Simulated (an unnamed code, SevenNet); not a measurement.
## Lattice parameter a of GaSe (P-6m2, No. 187) at several levels of theory

No measured value is used here.

```tsv
level (code)	value (Å)
SevenNet-l3i5 (SevenNet)	3.820
LDA (unnamed code)	3.714
PBE (unnamed code)	3.815
PBEsol (unnamed code)	3.747
r²SCAN (unnamed code)	3.772
```

PBE: the cell is over a tenth larger than the published one , mostly along c (18.15 Å): GaSe is layered, and PBE without a dispersion correction hardly binds the layers. Cutoffs differ between the levels. The unnamed code's density-functional and Hartree–Fock values are scalar-relativistic unless marked +SOC, with PAW data made under PBE.

Machine-learned potentials (SevenNet-l3i5) are trained on DFT data, which may include these solids.

The unnamed code is a first-principles code.
